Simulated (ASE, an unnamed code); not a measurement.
Mo3Si (A15 type), cell Si16Mo48, begun in the crystal structure [in the CHGNet run: it stayed crystalline; mean temperature 821 K (target 800 K); density 8.59 g/cm³, volume +4 % from the start crystal's], 800 K. 6 frames were taken from MD with the machine-learned potential CHGNet 0.3.0 (ASE) and computed both with the unnamed code with PBE and with the machine-learned potential CHGNet 0.3.0.

```yaml
plane_wave_cutoff: 420 eV
k-points: one point, (1/4, 1/4, 1/4)
Fermi-Dirac width: 0.086 eV
spin: not polarised; no spin-orbit coupling
```

The cell was prepared with CHGNet: settle: 800 steps of 2.0 fs, 800 K, Langevin with a Berendsen-type barostat every 10 steps; hold: 300 steps, 800 K, NVT (Langevin) at the mean cell. The single k-point off the zone centre breaks the cell's symmetry and adds a spurious shear stress. A crystal that survives a few picoseconds in a small periodic cell needn't be the stable phase at this temperature. On the run's last frame a denser k-mesh moved the forces by 0.113 eV/Å rms, the static pressure by 0.38 GPa and the free energy by 8 meV/atom, which is about how far such values are converged.

Task: Estimate the errors of the potential against DFT for these frames.

Result: 
The rms force component in DFT is 1.18 eV/Å, the rms force difference, CHGNet less DFT comes out as 0.553 eV/Å and the relative force difference is 47 %. The slope of CHGNet against DFT forces is 0.57 and the rms difference of relative energies is 7.3 meV/atom. The spread of DFT energies over the frames comes out as 13.4 meV/atom. The static pressure, CHGNet less DFT is +1.50 GPa and the force difference by element comes out as Mo 0.629, Si 0.188 eV/Å.
Forces are off by 47 % of their rms size. The potential was trained on another code's PBE and PBE+U relaxation paths of database crystals (MPtrj), so part of the difference is that of settings: a denser k-mesh moves the DFT forces of one frame by 0.113 eV/Å rms and its pressure by 0.38 GPa.
